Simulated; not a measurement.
**CuI with two functionals, I → Cl**

The parent structure is CuI in the zinc blende structure (space group F-43m, No. 216; a = 6.079 Å).

(Cell as relaxed with PBE.)

Levels (PAW): PBE (420 eV, spin-orbit coupling left out); r2SCAN (500 eV, without spin-orbit coupling).

Each level relaxes its own structure.

```tsv
base	PBE	r2SCAN
volume per atom	28.09 Å³	27.31 Å³
lattice parameter a	6.079 Å	6.023 Å
band gap	1.10 eV	1.67 eV
```

It is then changed as follows: every I is replaced by Cl, then cell and atoms are relaxed.

| quantity | PBE | r2SCAN |
|---|---|---|
| shift of the gap caused by the change | -0.57 eV | -0.70 eV |
| band gap | 0.53 eV | 0.97 eV |
| volume per atom | 19.95 Å³ | 19.22 Å³ |

PBE's shift of the gap caused by the change lies 0.124 eV above r2SCAN's; PBE's band gap lies 0.44 eV below r2SCAN's; PBE's volume per atom lies 0.73 Å³ above r2SCAN's (3.8 %). Neither level is exact; r2SCAN is the comparison here, not a measurement.

With I present, leaving out spin-orbit coupling can change the band edges. Whether these cells are dynamically stable was not tested. No Hubbard U is applied. The final runs are not spin-polarised.
